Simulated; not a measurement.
The parent structure is LaWN$_{3}$ (space group R-3c, No. 167; a = 5.633 Å, c = 13.617 Å (hexagonal axes); a cell from a computed database, its experimental status unchecked).

Calculations: PBEsol, PAW, 420 eV (no spin-orbit coupling).

One change was made to it. Results:

```tsv
quantity	base	after
c/a ratio	2.417	1.638
band gap	zero	zero
volume per atom	12.47 Å³	14.12 Å³
```

What was done to the base?
A. W → Os
B. N → C
C. N → F

C, N → F. For comparison, the volume per atom in the other runs: N → C gives 13.67 Å³; W → Os gives 11.87 Å³.

With W present, leaving out spin-orbit coupling can change the band edges. Stability against distortions was not tested. As relaxed here, LaWF3 and LaWC3 are hypothetical phases, not in the database extracts checked. For LaOsN3 in this form, whether it has been made was not checked. No Hubbard U is applied, and correlation can decide whether such a compound is a metal. All final runs are without spin polarisation. LaWF3 changed shape or symmetry markedly on relaxing and may have left the parent's structure type. LaWC3 has a high density of states at the Fermi level and may be magnetic at this level. A zero or small gap of LaWN3 can be the functional's error rather than a property of the material.
